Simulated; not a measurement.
Given:

```xyz
2
Lattice="0.0000 3.0246 3.0246 3.0156 0.0090 3.0156 3.0156 3.0156 0.0090" Properties=species:S:1:pos:R:3 pbc="T T T"
Ag     3.0156     3.0246     3.0246
I      0.0000     0.0000     0.0000
```

A single point on AgI with a change (tensor shear ε_yz = +0.30 %), its geometry relaxed with PBE-D3(BJ).

All numbers come from PBE, PAW, 420 eV (noncollinear with spin-orbit coupling). Γ-centred 10×10×10 mesh, Fermi–Dirac width 0.05 eV.

Problem. Predict the smallest direct gap, gap character and electron mass.

Solution. 
```json
{
 "smallest_direct_gap": "2.15 eV",
 "gap_character": "indirect, S → X",
 "electron_mass": "0.44 mₑ along k, 0.22 mₑ across (at X)"
}
```

Single points use the geometry relaxed with PBE-D3(BJ). The cells carry an imposed strain or load. Effective masses come from finite differences of ±0.01 Å⁻¹. Along k means along the line from Γ to the band edge. Stability against distortions was not tested. The cell was made from AgI in the rock salt structure (space group Fm-3m, No. 225; a model cell, its experimental status unchecked) by this change: tensor shear ε_yz = +0.30 %. This is not the structure that AgI has at room temperature and ambient pressure.
